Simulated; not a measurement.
A 64-atom cell of Ge on the Ca site in rock-salt CaO, charge +2, off equilibrium (a step of a relaxation). All values below come from PBE, PAW (plane waves to 420 eV). 2×2×2 shifted k-points, no spin polarisation. The relaxation began from host sites, with small random moves.

```
64
Lattice="9.662 0.000 0.000 0.000 9.662 0.000 0.000 0.000 9.662" Properties=species:S:1:pos:R:3 pbc="T T T"
Ge     0.046     0.069    -0.074
Ca     0.022     2.437     2.454
Ca     2.478     0.032     2.445
Ca     2.412     2.445     0.036
O      0.027    -0.008     2.282
O     -0.034     2.296     0.038
O      2.315     0.039     0.016
O      2.415     2.427     2.415
Ca    -0.011    -0.015     4.832
Ca    -0.044     2.442     7.264
Ca     2.415    -0.059     7.231
Ca     2.417     2.410     4.816
O     -0.011     0.027     7.361
O     -0.009     2.394     4.860
O      2.396    -0.012     4.841
O      2.368     2.341     7.270
Ca    -0.009     4.787     0.011
Ca     0.004     7.189     2.511
Ca     2.417     4.844     2.435
Ca     2.463     7.244    -0.041
O     -0.005     4.844     2.389
O      0.013     7.396     0.012
O      2.390     4.867     0.007
O      2.393     7.299     2.356
Ca    -0.003     4.836     4.818
Ca     0.032     7.245     7.231
Ca     2.445     4.800     7.243
Ca     2.410     7.218     4.821
O      0.026     4.865     7.271
O     -0.007     7.268     4.851
O      2.412     4.813     4.840
O      2.421     7.207     7.238
Ca     4.832    -0.014     0.027
Ca     4.830     2.398     2.436
Ca     7.219     0.044     2.471
Ca     7.221     2.424    -0.034
O      4.874    -0.024     2.415
O      4.797     2.395     0.001
O      7.413    -0.071    -0.035
O      7.269     2.423     2.354
Ca     4.828     0.001     4.851
Ca     4.825     2.441     7.234
Ca     7.211     0.013     7.217
Ca     7.232     2.396     4.811
O      4.814     0.016     7.292
O      4.819     2.413     4.833
O      7.265    -0.028     4.808
O      7.218     2.396     7.223
Ca     4.834     4.845    -0.004
Ca     4.816     7.218     2.425
Ca     7.249     4.854     2.441
Ca     7.180     7.155    -0.036
O      4.835     4.820     2.412
O      4.838     7.276     0.012
O      7.263     4.802     0.030
O      7.272     7.318     2.370
Ca     4.825     4.833     4.831
Ca     4.841     7.245     7.259
Ca     7.257     4.811     7.270
Ca     7.247     7.225     4.835
O      4.847     4.833     7.251
O      4.830     7.249     4.833
O      7.246     4.813     4.852
O      7.292     7.260     7.254
```

Problem. Which atoms (counted from 1) feel the largest forces, and how much energy is released by the end of this relaxation?

Solution. 
| atom | Fx | Fy | Fz | size (eV/Å) |
|---|---|---|---|---|
| O13 | 0.16 | 0.04 | 1.56 | 1.57 |
| O6 | 0.24 | -1.43 | -0.38 | 1.50 |
| O7 | -1.47 | -0.04 | -0.27 | 1.49 |
| O39 | 1.16 | 0.66 | -0.07 | 1.34 |
| Ge1 | -0.63 | -0.91 | 0.73 | 1.33 |
| O22 | 0.15 | 1.17 | -0.32 | 1.22 |
Relaxation lowers the energy by 1.72 eV.
